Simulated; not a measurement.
## A slab of composition WS2 (6 atoms a cell, 9.8 Å from the lowest to the highest atom), a constructed model, named by its composition alone, at the in-plane lattice given

Computed with PBE with D3(BJ) dispersion (plane waves to 420 eV, PAW).

Set-up: 6 atoms; mesh 9x9x1; 0.025 eV smearing; dipole correction on; all atoms relaxed; symmetry of the start imposed; no spin, no spin-orbit, no U.

End structure:

```
CELL_PARAMETERS angstrom
      3.18840     0.00000     0.00000
     -1.59420     2.76124     0.00000
      0.00000     0.00000    27.00000
ATOMIC_POSITIONS crystal
  W  0.66667 0.33333 0.35347
  S  0.33333 0.66667 0.29547
  S  0.33333 0.66667 0.41140
  W  0.66667 0.33333 0.60122
  S  0.33333 0.66667 0.54330
  S  0.33333 0.66667 0.65922
```

```
Item                                                                Value
-----------------------------------------------  ------------------------
gap of the slab on its k-mesh                                     1.50 eV
highest filled level below the top vacuum level                   5.44 eV
energy released by relaxation                                    0.090 eV
cost                                             roughly 100 core-seconds
```
